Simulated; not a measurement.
Worked example: self-consistent single point of Fe3Si2Ni3 (Pmmm, 8 atoms in the cell) in the unnamed code

Method of the run: LDA (PW92), PAW files made with PBE (plane waves; the unnamed code).

This input was run:

Unnamed-code input:
```yaml
crystal:
  lattice:
    - [3.461200, 0.000000, 0.000000]
    - [0.000000, 3.624620, 0.000000]
    - [0.000000, 0.000000, 7.049850]
  atoms:
    - { symbol: Fe, position: [0.500000, 0.500000, 0.253170], spin: 4.0 }
    - { symbol: Fe, position: [0.500000, 0.500000, 0.746830], spin: 4.0 }
    - { symbol: Fe, position: [0.000000, 0.500000, 0.500000], spin: 4.0 }
    - { symbol: Si, position: [0.000000, 0.000000, 0.247140] }
    - { symbol: Si, position: [0.000000, 0.000000, 0.752860] }
    - { symbol: Ni, position: [0.000000, 0.500000, 0.000000] }
    - { symbol: Ni, position: [0.500000, 0.000000, 0.500000] }
    - { symbol: Ni, position: [0.500000, 0.000000, 0.000000] }
kpoints:
  mp_grid:
    grid: [6, 6, 3]
hamiltonian:
  xc: lda
  pseudopotentials:
    paw: { folder: ./paw }
    kind: paw
magnetization:
  spin_polarized: true
scf:
  occupations:
    method: cold
    width: 0.136
output:
  forces: true
  eigenvalues: true
  stress: true
```

Output (repeated stretches shortened):

```
WARN basis.ecutwfc = 420 eV, the default
WARN dft: RAYON_NUM_THREADS=1 ignored (pool sized by the plan → 1); use --threads N
Pseudopotentials: kind: paw
Pseudopotential: Fe, paw, valence charge 16
Pseudopotential: Si, paw, valence charge 4
Pseudopotential: Ni, paw, valence charge 18
Crystal: 8 atoms, lattice volume = 88.444 Å³
Basis set: ecut = 420 eV, 1733 PW (Γ)
Bands: 74, of which v1, the nominal top of the filled ones, is band 55 counted from 1 (54 counted from 0)
Symmetry: 8 space group operations
Space group: Pmmm (ITA 47), of the structure as read, at distance tolerance 4.5e-5 Å
Magnetic group: BNS 47.249 (UNI 347), of the structure as read, at distance tolerance 4.5e-5 Å
k-points: 32 of 108
PAW frozen core: Fe, regenerated for the run's functional, and the local potential with it
PAW frozen core: Si, regenerated for the run's functional, and the local potential with it
PAW frozen core: Ni, regenerated for the run's functional, and the local potential with it
Initial density: superposition of atomic densities (chi_scale 0.1, normalization cell)
Starting moments: Σ|m| = 12 μB on 3 of 8 sites
Initial wavefunctions: pseudopotential atomic-orbital guess
Eigensolver: davidson
Functional: x = slater, c = lda
SCF iter   1: F=—  HF=-31798.573720 eV  |F-HF|=—  |Δ(HF+E_count)|=         —  Δρ=1.61e-1 (↑1.61e-1 ↓1.03e-1)  dr2=6.66e0  dr2_m=1.24e1  M=6.338 μB ∫|m|=6.901 μB  β_m=0.30  ethr=3.10e-3  ⟨swp⟩=5.6  Hψ=16607  notcnv=0  defer=30
Mixer restart at iter 1: flushing history
all-band conjugate gradients solve this SCF's bands
preconditioner: auto → Kerker (q_TF=auto, 2.829 Å⁻¹)
spin=Collinear: Kerker preconditioning applied to the charge; magnetization (m = ρ↑ − ρ↓) channel mixes plain (no charge-response kernel on spin).
SCF iter   2: F=—  HF=-31795.474637 eV  |F-HF|=—  |Δ(HF+E_count)|=    3.10e0  Δρ=8.44e-2 (↑8.44e-2 ↓6.86e-2)  dr2=8.69e-1  dr2_m=4.60e0  M=6.609 μB ∫|m|=7.232 μB  β_m=0.46  ethr=3.10e-3  ⟨swp⟩=2.7  Hψ=7671  notcnv=0  defer=596
   [... lines left out ...]
SCF iter  21: F=—  HF=-31800.154893 eV  |F-HF|=—  |Δ(HF+E_count)|=   7.04e-8  S|Δr|=    0.00e0  Δρ=2.92e-5 (↑1.26e-5 ↓2.92e-5)  dr2=1.22e-6  dr2_m=9.20e-8  M=6.254 μB ∫|m|=6.923 μB  β_m=0.48  ethr=1.72e-9  ⟨swp⟩=2.1  Hψ=5150  notcnv=0  defer=610
SCF iter  22: F=—  HF=-31800.154893 eV  |F-HF|=—  |Δ(HF+E_count)|=   3.84e-9  S|Δr|=    0.00e0  Δρ=2.44e-5 (↑1.44e-5 ↓2.44e-5)  dr2=1.00e-6  dr2_m=4.36e-8  M=6.254 μB ∫|m|=6.923 μB  β_m=0.36  ethr=1.11e-9  ⟨swp⟩=1.8  Hψ=4530  notcnv=0  defer=610
SCF iter  23: F=—  HF=-31800.154893 eV  |F-HF|=—  |Δ(HF+E_count)|=   8.24e-9  S|Δr|=    0.00e0  Δρ=2.73e-5 (↑1.14e-5 ↓2.73e-5)  dr2=1.30e-6  dr2_m=5.75e-8  M=6.254 μB ∫|m|=6.923 μB  β_m=0.27  ethr=9.12e-10  ⟨swp⟩=2.0  Hψ=5120  notcnv=0  defer=610
SCF iter  24: F=-31800.154893 eV  HF=-31800.154893 eV  |F-HF|=6.10e-8  |Δ(HF+E_count)|=   5.86e-8  S|Δr|=    0.00e0  Δρ=6.96e-6 (↑3.47e-6 ↓6.96e-6)  dr2=5.68e-8  dr2_m=6.79e-9  M=6.254 μB ∫|m|=6.923 μB  ethr=9.09e-11  ⟨swp⟩=9.0  Hψ=22975  notcnv=0
SCF 1 converged in 24 iterations: F = -31800.154893 eV  dr2 = 5.68e-8
Stability not checked (fill_not_monotonic)
SCF converged after 24 iterations
Magnetization: 6.2537 μB (58.1268 up, 51.8732 down)
Absolute magnetization: 6.9250 μB (∫|ρ↑−ρ↓|, with the PAW one-centre terms)
Spin contamination: 0.2269 ħ² per cell (⟨S²⟩ above its minimum at these occupations)
Per-site moments (μB) at R_I (Å): [(1.9302354753959667, 1.012347172139054), (1.9302354753959663, 1.012347172139054), (2.0024937517083523, 1.012347172139054), (-0.06706993682806921, 1.0129865731637486), (-0.06706993682806921, 1.0129865731637486), [...]
Free energy (F): -31800.154893 eV
Harris-Foulkes:  -31800.154893 eV  (|F-HF|=6.10e-8)
Internal energy: -31800.156595 eV  (E = F + TS)
E sigma→0 (E₀):  -31800.155460 eV
Entropy (-TS):   0.001702 eV (0.213 meV/atom)
Fermi energy:    17.156972 eV
Step filling:    the computed levels leave a gap of 0.0006 eV = 0.0 smearing widths
--- Per-component energies (eV) ---
  E_band       = -1524.212013
  E_kinetic    = 2109.896292
  E_local      = -16925.405135  (includes V_loc(G=0)·N_el)
  E_nonlocal   = 587.674543
  E_hartree    = 8222.567859
  E_xc         = -785.396562
  E_vxc        = -967.781107  (∫ρ·V_xc dr)
  E_paw        = -9702.669182  (= ΣΔE_a)
  E_vpaw       = -2773.741932  (= ΣTr[D̂ρ^β])
  E_aug_tail   = -0.000294  (compensation charges beyond the density's cutoff)
  E_ewald      = -15309.499748
  E_core_change = 2.675634  (= ΣΔE_core)
  E_smearing   = 0.001702  (= −TS)
  E_closure    = -0.000000  (closes the sum)
  Σ components = -31800.154893   (vs F -31800.154893, Δ=0.00e0)
--- Forces (eV/Å), atoms counted from 1 ---
  atom   1  Fe     0.00000000     0.00000000     0.17900884
  atom   2  Fe     0.00000000     0.00000000    -0.17900884
   [... lines left out ...]
--- Stress (GPa, compression-positive) ---
      -15.329283       0.000000       0.000000
        0.000000     -14.618796       0.000000
        0.000000       0.000000     -14.061052
  P = ⅓ Tr σ = -14.6697 GPa (-146.697 kbar)
  The stress holds the Pulay correction. Without it, at fixed plane waves, as pw.x and ABINIT print it: P = -14.7480 GPa
--- Band table (eV; the first three rows and the last of 64) ---
  k-point 0 ↑: bands = ["-85.5573", "-85.5372", "-85.4307", "-70.1990", "-70.1222", "-70.1139", "-46.4494", "-46.3941", "-46.3858", "-46.3723", "-46.3605", "-46.3447", "-46.2658", "-46.2405", "-46.2030", "-36.7231", "-36.6885", "-36.6565", [...]
  k-point 1 ↑: bands = ["-85.5573", "-85.5372", "-85.4307", "-70.1990", "-70.1223", "-70.1138", "-46.4494", "-46.3941", "-46.3858", "-46.3723", "-46.3605", "-46.3447", "-46.2658", "-46.2405", "-46.2030", "-36.7241", "-36.6886", "-36.6565", [...]
  k-point 2 ↑: bands = ["-85.5570", "-85.5372", "-85.4309", "-70.1990", "-70.1222", "-70.1138", "-46.4493", "-46.3911", "-46.3858", "-46.3655", "-46.3604", "-46.3449", "-46.2732", "-46.2406", "-46.2061", "-36.7231", "-36.6886", "-36.6577", [...]
  k-point 31 ↓: bands = ["-85.2947", "-85.2892", "-85.1993", "-67.9790", "-67.9789", "-67.9468", "-46.1972", "-46.1834", "-46.1729", "-46.1457", "-46.0781", "-46.0672", "-46.0633", "-46.0566", "-45.9211", "-34.6445", "-34.5503", "-34.5364", [...]
```

The run converged in 24 iterations.

The starting cell comes from a database of computed structures (which also holds hypothetical and non-ambient phases and stackings), without a prior relaxation at this level. The magnetic order is the one reached from the typed start; others were not searched systematically. With a pressure of about -15 GPa the cell is away from its equilibrium volume at this level. The unnamed code's pressure includes its estimate of the finite-basis (Pulay) stress.

Cost on one core of a shared machine: roughly 30 s.
